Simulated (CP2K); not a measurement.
Worked example: self-consistent single point of KCl (P1, 2 atoms in the cell) in CP2K.

Level of theory: LDA (Pade form), GPW, DZVP-MOLOPT-SR-GTH basis, GTH-PADE potentials (GTH_POTENTIALS) (CP2K).

```xyz
2
Lattice="4.4433 0.0000 0.0000 2.2216 3.8480 0.0000 2.2216 1.2827 3.6279" Properties=species:S:1:pos:R:3 pbc="T T T"
K     -0.0056    -0.0018    -0.0009
Cl     4.4488     2.5671     1.8149
```

Reference input (self-consistent single point, DFT PBE, GPW, DZVP-MOLOPT-SR-GTH basis, GTH-PBE potentials (GTH_POTENTIALS)): CUTOFF = 500 Ry; REL_CUTOFF = 60 Ry; KPOINTS/SCHEME = MONKHORST-PACK 5 5 5; XC_FUNCTIONAL = PBE; K/BASIS_SET = DZVP-MOLOPT-SR-GTH-q9; K/POTENTIAL = GTH-PBE-q9; Cl/BASIS_SET = DZVP-MOLOPT-SR-GTH-q7; Cl/POTENTIAL = GTH-PBE-q7; METHOD = GPW; EPS_DEFAULT = 1e-10; NGRIDS = 5; SCF_GUESS = ATOMIC. This run's input differs from it in these lines:

```diff
@@ -39,3 +39,3 @@
     &XC
-      &XC_FUNCTIONAL PBE
+      &XC_FUNCTIONAL PADE
       &END XC_FUNCTIONAL
@@ -71,3 +71,3 @@
       BASIS_SET DZVP-MOLOPT-SR-GTH-q9
-      POTENTIAL GTH-PBE-q9
+      POTENTIAL GTH-PADE-q9
     &END KIND
@@ -75,3 +75,3 @@
       BASIS_SET DZVP-MOLOPT-SR-GTH-q7
-      POTENTIAL GTH-PBE-q7
+      POTENTIAL GTH-PADE-q7
     &END KIND
```

The program printed (abridged):

```
 SCF WAVEFUNCTION OPTIMIZATION

  Step     Update method      Time    Convergence         Total energy    Change
     1 NoMix/Diag. 0.20E+00      -     0.93806419       -43.3506227584 -4.34E+01
     2 Broy./Diag. 0.20E+00      -     0.01871795       -43.0958753242  2.55E-01
     3 Broy./Diag. 0.20E+00      -     0.07282069       -43.2414114071 -1.46E-01
     4 Broy./Diag. 0.20E+00      -     0.00806362       -43.3880951310 -1.47E-01
     5 Broy./Diag. 0.20E+00      -     0.00676830       -43.3476944027  4.04E-02
     6 Broy./Diag. 0.20E+00      -     0.00045264       -43.3619309079 -1.42E-02
   [... 2 lines left out ...]
     9 Broy./Diag. 0.20E+00      -     0.00013038       -43.3646240801  3.96E-04
    10 Broy./Diag. 0.20E+00      -     0.00000149       -43.3644591430  1.65E-04
    11 Broy./Diag. 0.20E+00      -     0.00000340       -43.3644694647 -1.03E-05
    12 Broy./Diag. 0.20E+00      -     0.00000011       -43.3644771842 -7.72E-06
  *** SCF run converged in    12 steps ***

  Overlap energy of the core charge distribution:               0.00000000000000
  Self energy of the core charge distribution:                -90.83796313157626
  Core Hamiltonian energy:                                     21.07481100852568
  Hartree energy:                                              33.54306048546356
  Exchange-correlation energy:                                 -7.14438554664246

  Total energy:                                               -43.36447718422949

                     Mulliken Population Analysis

 #  Atom  Element  Kind  Atomic population                           Net charge
       1     K        1          8.492713                              0.507287
       2     Cl       2          7.507287                             -0.507287
   [... lines left out ...]

 STRESS| Analytical stress tensor [bar]
 STRESS|                        x                   y                   z
 STRESS|      x       -1.73768076340E+04  -7.86532572177E-01  -2.51180644202E+00
 STRESS|      y       -7.86532572177E-01  -1.73808034579E+04  -6.84306678345E+00
 STRESS|      z       -2.51180644202E+00  -6.84306678345E+00  -1.73758040240E+04
 STRESS| 1/3 Trace                                            -1.73778050386E+04
```

The run converged in 12 iterations. Against the reference run the pressure goes from 1.01 to -1.74 GPa, the largest force, small since the atoms sit close to their symmetric sites, falls from 0.017 to 0.014 eV/Å and the gap on the mesh goes from 5.195 to 4.776 eV.

The starting cell comes from a database of computed structures (which also holds hypothetical and non-ambient phases and stackings), without a prior relaxation at this level. Its atoms were displaced at random from the sites of space group no. 225. Values carry the incompleteness of an atom-centred basis.
